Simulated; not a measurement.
Strongest of a few symmetric sites tried for several adsorbates on rutile TiO2 (110) (O on top).

Host crystal: rutile TiO2, with a band gap (PBE, scalar-relativistic without spin-orbit coupling).

The numbers are results of PBE (plane waves to 420 eV, PAW), not measurements.

Counted are starts at which the adsorbate stayed whole and on top. The relaxations kept the symmetry of the start: F and Br stay midway between two Ti and can't slide on top of one, and H and Cu stay upright over O. Less symmetric or untried sites may bind more strongly. Thin slabs; no dispersion, zero-point or thermal terms; negative values mean binding.

```
adsorbate, area an adsorbate          reference  bonded to  E_ads (eV)  shortest bond to the host (Å)
----------------------------  -----------------  ---------  ----------  -----------------------------
F, 19 Å²                                ½ F2(g)       2 Ti           ?                           2.06
Br, 39 Å²                              ½ Br2(g)       2 Ti           ?                              ?
H, 19 Å²                                ½ H2(g)          O           ?                           0.96
Cu, 19 Å²                     an atom of fcc Cu          O           ?                           1.88
```

Problem. Complete the blanks.

Solution. 
- F, 19 Å², E_ads (eV): 0.00
- Br, 39 Å², E_ads (eV): 0.97
- Br, 39 Å², shortest bond to the host (Å): 2.57
- H, 19 Å², E_ads (eV): 0.29
- Cu, 19 Å², E_ads (eV): 2.00
